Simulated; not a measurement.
Levels about the gap of amorphous In₄₂O₆₃ (105 atoms in a cell of 1451 Å³, 6.67 g/cm³; zone centre alone, so wide bands show as single levels with stretches between that a denser mesh fills), at the geometry that PBE relaxed, where it gives 0.6 GPa on a denser mesh. The participation number counts the atoms over which a state spreads; weights are charges in smoothed Voronoi cells. The levels come from a single point, so bond lengths are those of that geometry. Method of the levels: PBE, scalar-relativistic without spin-orbit coupling. Sampling: the zone centre alone; Fermi-Dirac width 0.02 eV; no spin polarisation. At PBE the levels at the filled edge of the gap are localised (band-tail or defect states). The spacing of 0.32 eV between the highest filled and the lowest empty level is a value of this cell at the zone centre.

The cell was made by melting and quenching with the CHGNet potential and then relaxed with DFT. O atoms were pushed apart under 1.9 Å during the dynamics, to hinder bonds among them. The hot cell started wider than the set density and was brought back towards it in steps. It is the lowest in DFT energy of 4 quenches. It is a model cell: composition and starting density were chosen by hand, and all elements were melted together. No dispersion term was used. Its density started from a set value of 6.67 and ended at 6.67 g/cm³. The simulated quench (nominally 180 K/ps over its main leg) is rapid and tends to freeze in more defects than a deposited or slowly cooled glass has. A cell of this size samples the disorder only roughly. The volume was held where the preparation left it, at a PBE pressure of 0.6 GPa. Stress components on the final sampling reach 1.2 GPa.

```csv
"E - E(highest filled), eV",filling,participation number,largest on,weight O,weight In
-0.23,filled,24.9,"O, 4 neighbours",0.93,0.07
-0.22,filled,20.3,"O, 3 neighbours",0.93,0.07
-0.16,filled,10.4,"O, 3 neighbours",0.93,0.07
-0.11,filled,16.4,"O, 3 neighbours",0.93,0.07
-0.10,filled,6.7,"O, 3 neighbours",0.95,0.05
-0.05,filled,13.7,"O, 3 neighbours",0.94,0.06
0.00,filled,5.6,"O, 3 neighbours",0.94,0.06
0.32,empty,100.2,"O, 3 neighbours",0.56,0.44
2.74,empty,49.4,"In, 5 neighbours",0.63,0.37
2.84,empty,59.1,"In, 5 neighbours",0.63,0.37
2.99,empty,69.3,"In, 5 neighbours",0.63,0.37
3.01,empty,71.1,"In, 6 neighbours",0.63,0.37
3.09,empty,62.8,"In, 5 neighbours",0.63,0.37
3.15,empty,77.4,"In, 5 neighbours",0.64,0.36
```

Most localised among these is the filled level at +0.00 eV, on a O atom, which has 3 neighbours (In 2.04 Å, In 2.07 Å, In 2.12 Å).
